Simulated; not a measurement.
```
CELL_PARAMETERS angstrom
      4.21106     0.00000     0.00000
     -2.10553     3.64688     0.00000
      0.00000     0.00000    34.44931
ATOMIC_POSITIONS crystal
  In 0.00000 0.00000 0.00013
  P  0.00000 0.00000 0.07522
  In 0.66667 0.33333 0.10017
  P  0.66667 0.33333 0.17506
  In 0.33333 0.66667 0.20005
  P  0.33333 0.66667 0.27497
  In 0.00000 0.00000 0.29997
  P  0.00000 0.00000 0.37488
  In 0.66667 0.33333 0.39987
  P  0.66667 0.33333 0.47476
  In 0.33333 0.66667 0.49988
  P  0.33333 0.66667 0.57497
  In 0.66667 0.33333 0.60005
  P  0.66667 0.33333 0.67513
  In 0.33333 0.66667 0.70008
  P  0.33333 0.66667 0.77497
  In 0.00000 0.00000 0.79996
  P  0.00000 0.00000 0.87485
  In 0.66667 0.33333 0.89997
  P  0.66667 0.33333 0.97505
```

These are PBE (plane waves to 420 eV, PAW) values and carry that method's errors. Scalar-relativistic, without spin–orbit coupling; PBE gaps are too small against experiment. Its k-point mesh 9×9×2, Fermi–Dirac width 0.01 eV.

Question: Which polytype is this, and how does it compare with the cubic form?

Answer: InP 10H (hcccchhcch), stacking ACBACBCBAC, hexagonality 40 %, space group P3m1 (a stacking that need not occur in nature); +2.2 meV/atom against 3C, layer spacing over a = 0.8181 (ideal 0.8165).
